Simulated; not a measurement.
A computed series for GaAs: alloy series

Take GaAs in the zinc blende structure (space group F-43m, No. 216) as the base.

```yaml
crystal:
  lattice:
    - [0.00000, 2.83335, 2.83335]
    - [2.83335, 0.00000, 2.83335]
    - [2.83335, 2.83335, 0.00000]
  atoms:
    - { symbol: As, position: [0.75000, 0.75000, 0.75000] }
    - { symbol: Ga, position: [0.00000, 0.00000, 0.00000] }
```

The other end (x = 1) is AlAs in the zinc blende structure (space group F-43m, No. 216): 22.88 Å³/atom, gap 1.82 eV.

Al replaces a fraction x of Ga; each row is one arrangement (x, atoms in the cell, starting space group or random), fully relaxed.

All numbers come from r2SCAN (PAW; 500 eV plane waves; scalar-relativistic without spin-orbit coupling).

For the base:

- Band gap: 0.96 eV

Q: The aim is a band gap between 1.23 eV and 1.37 eV. Which of these changes reaches it?
(A) x(Al) = 0.667, 6 atoms, Imm2
(B) x(Al) = 0.5, 8 atoms, Pmn2_1
(C) x(Al) = 0.25, 8 atoms, Pmm2
(D) x(Al) = 0.5, 8 atoms, P-4m2

A: C, x(Al) = 0.25, 8 atoms, Pmm2. It gives 1.31 eV; x(Al) = 0.5, 8 atoms, Pmn2_1 gives 1.73 eV; x(Al) = 0.5, 8 atoms, P-4m2 gives 1.63 eV; x(Al) = 0.667, 6 atoms, Imm2 gives 1.80 eV. Changes not listed may reach it too

These are small ordered cells, not random alloys; other orderings at the same x differ. Stability against distortions was not tested.
